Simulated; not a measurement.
CaO: response to strain

Take CaO in the rock salt structure (space group Fm-3m, No. 225) as the base.

```
CaO
1.0
    0.00000     2.38356     2.38356
    2.38356     0.00000     2.38356
    2.38356     2.38356     0.00000
Ca O
1 1
Cartesian
  0.00000   0.00000   0.00000
  2.38356   2.38356   2.38356
```

Cartesian axes are those of the cell as printed.

Strains are applied to the cell and any free atomic positions relax.

Computed with PBEsol (plane waves to 420 eV, PAW, no spin-orbit coupling).

Candidates:
(a) uniaxial strain ε_zz = +1.50 %
(b) uniaxial strain ε_zz = −0.50 %
(c) uniaxial strain ε_zz = −2.00 %

Notes on the quantities. energy relative to the base: free energy F.

### Question
Order them by energy relative to the base, lowest first.

### Answer
(b) uniaxial strain ε_zz = −0.50 % (+0.2 meV/atom), (a) uniaxial strain ε_zz = +1.50 % (+2.0 meV/atom), (c) uniaxial strain ε_zz = −2.00 % (+4.2 meV/atom)

Stability against distortions was not tested.

The program is an electronic-structure code.
